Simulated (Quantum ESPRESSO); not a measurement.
**Habitual settings against a tight run: the (101) slab of Te (cut from a parent of space group no. 152; 9 atoms in the cell)**

Self-consistent single point.

```yaml
crystal:
  lattice:
    - [4.65151, 0.00000, 0.00000]
    - [2.32575, 7.19730, 0.00000]
    - [0.00000, 0.00000, 19.11070]
  atoms:
    - { symbol: Te, position: [0.62121, 0.35505, 0.31396] }
    - { symbol: Te, position: [0.85159, 0.66438, 0.32720] }
    - { symbol: Te, position: [0.31188, 0.97370, 0.34044] }
    - { symbol: Te, position: [0.27784, 0.04179, 0.48676] }
    - { symbol: Te, position: [0.50823, 0.35111, 0.50000] }
    - { symbol: Te, position: [0.96851, 0.66044, 0.51324] }
    - { symbol: Te, position: [0.93447, 0.72852, 0.65955] }
    - { symbol: Te, position: [0.16486, 0.03785, 0.67280] }
    - { symbol: Te, position: [0.62514, 0.34718, 0.68604] }
```

Computed with PBE, PSlibrary ultrasoft (PBE) pseudopotentials (plane waves; Quantum ESPRESSO).

Base settings: ecutwfc = 40 Ry; ecutrho = 240 Ry; occupations = smearing; smearing = fermi-dirac; degauss = 0.0073499 Ry; potentials = {Te: Te.pbe-n-rrkjus_psl.1.0.0.UPF}; K_POINTS = automatic 4 4 1 0 0 0; conv_thr = 1e-10 Ry; mixing_beta = 0.4.

Tight run (finer mesh or higher cutoff; not a proven limit): ecutwfc: 40 Ry → 56 Ry; ecutrho: 240 Ry → 336 Ry; conv_thr: 1e-10 Ry → 7.3e-11 Ry; K_POINTS: automatic 4 4 1 0 0 0 → automatic 6 6 1 0 0 0. It gave Fermi level (on the code's own zero) 0.15 eV; pressure averaged over the cell with its vacuum -0.88 GPa; largest force (vector length) 0.657 eV/Å.

Quick runs, as changes from the base:
- A: the base itself
- B: ecutwfc: 40 Ry → 24 Ry; ecutrho: 240 Ry → 144 Ry; K_POINTS: automatic 4 4 1 0 0 0 → automatic 3 3 1 0 0 0
- C: smearing: fermi-dirac → methfessel-paxton; degauss: 0.0073499 Ry → 0.019992 Ry
- D: ecutwfc: 40 Ry → 20 Ry; ecutrho: 240 Ry → 120 Ry; smearing: fermi-dirac → marzari-vanderbilt; degauss: 0.0073499 Ry → 0.019992 Ry
- E: ecutwfc: 40 Ry → 20 Ry; ecutrho: 240 Ry → 120 Ry; degauss: 0.0073499 Ry → 0.019992 Ry; K_POINTS: automatic 4 4 1 0 0 0 → automatic 2 2 1 0 0 0

Energies are extrapolated to zero smearing width, which holds to low order in the width alone (under cold and Methfessel-Paxton smearing the free energy itself is taken).

The count of work is k-points × plane waves × bands × iterations; it is no time. Core times come from one kind of shared machine and are given to one figure; runs under 30 s give none.

The starting cell comes from a database of computed structures (which also holds hypothetical and non-ambient phases and stackings), without a prior relaxation at this level. The slab is cut from that crystal, and its faces are unrelaxed. Its lattice was rescaled in the plane by a random factor within 2.5 % of one. Spin polarisation is off, though cut faces can carry moments; the slab shows no gap. Without a gap this mesh is coarse (it stands for a supercell whose shortest in-plane vector is 19 Å).

```tsv
run	energy less tight (meV/atom)	largest miss in a force vector (eV/Å)	count of work / tight	core time / tight (rough)
A	1.3	0.018	0.30	0.3
B	5.0	0.041	0.070	0.10
C	1.8	0.084	0.30	0.3
D	5.8	0.074	0.11	0.1
E	48.7	0.283	0.079	0.09
```

Among the runs at the tight run's level, the energy misses run from 1.3 to 48.7 meV/atom.

Left out of this page: 1 run of the series outside the window shown, repeating another row's setting, or not comparable.
